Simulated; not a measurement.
CaO under load (space group R-3m), PBE, rigid bands. Condition of this run: biaxial stress in (111) of 6.6 GPa (compression positive) (the target of the relaxation). Band gap 3.57 eV, N_c = 3.92e19 cm⁻³ and N_v = 8.80e19 cm⁻³ at 300 K, conductivity masses of 0.556 mₑ (electrons) and 1.32 mₑ (holes). Take k_BT = 0.02585 eV.

Find the intrinsic carrier density and the intrinsic Fermi level.

n_i = √(N_c N_v) exp(−E_g/2k_BT) = 5.87e19 × exp(−69.05) = 6.1e-11 cm⁻³. The level lies (k_BT/2) ln(N_v/N_c) = 10 meV from mid-gap (positive towards the conduction band). Each 0.1 eV added to the gap lowers n_i by a factor of 6.9.

What thermal injection velocity √(2k_BT/πm) limits a ballistic channel?

7.22e6 cm/s for electrons and 4.68e6 cm/s for holes, a ratio of √(m_h/m_e) = 1.54, for dilute carriers.

A film of it is 5 nm thick. Estimate the confinement energies in an infinite well.

ħ²π²/(2m t²) = 0.376 eV·nm²/(m/mₑ × t²) gives 27.1 meV for electrons and 11.4 meV for holes, so the gap would widen to about 3.61 eV. Finite barriers and nonparabolic bands lower this, and with several valleys or bands the heaviest mass along the normal sets the lowest level, not this average.

Rigid bands with the computed gap; masses take one relaxation time for all states. Spin-orbit coupling is left out; where it splits the top of the valence band, N_v and the p-type Seebeck coefficient come out somewhat high without it. Geometry: cell and atoms relaxed with PBEsol.
